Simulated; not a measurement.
Surface: C(100) 2x1 dimer surface, 2 rows of 3 dimers, 6 layers, bottom layer H-capped and fixed; cell 10.1 x 7.5 Å; about 4 Å thick over the host's atoms, 24 atoms held. All values below come from PBE-D3(BJ) (plane waves to 420 eV, PAW). k mesh 1 x 2 x 1. The slab states were run without spin polarisation. A thicker slab, a larger cell or a denser mesh can move such energies by a tenth of an eV or more. Energies are static: no zero-point or thermal part. Each state was relaxed from one prepared geometry.

One SiH3CH3 a cell is brought to C(100)-2x1. Relaxed result near the molecule:

```
atom    x (Å)  y (Å)   z (Å)
------  -----  -----  ------
C(3)    3.060  1.887   5.583
C(15)   2.576  3.144   6.275
C(17)   3.059  4.401   5.583
C(42)   6.224  0.629   6.277
C(56)   6.224  3.144   6.277
C(58)   5.743  4.401   5.583
Si(a0)  4.768  2.938   9.355
C(a1)   5.982  4.264   9.887
H(a2)   5.485  5.240   9.957
H(a3)   6.405  4.025  10.872
H(a4)   6.805  4.351   9.167
H(a5)   4.120  3.286   8.045
H(a6)   3.662  2.800  10.353
H(a7)   5.429  1.607   9.191
```

What is the adsorption energy against the free SiH3CH3 and the slab before, and how much of it is dispersion?

-0.29 eV (negative: bound); the D3 term gives -0.31 eV of it. Its closest contacts to the rest of the cell: H(a5)...C(15) 2.35 Å, H(a5)...C(56) 2.75 Å, H(a5)...C(17) 2.90 Å.
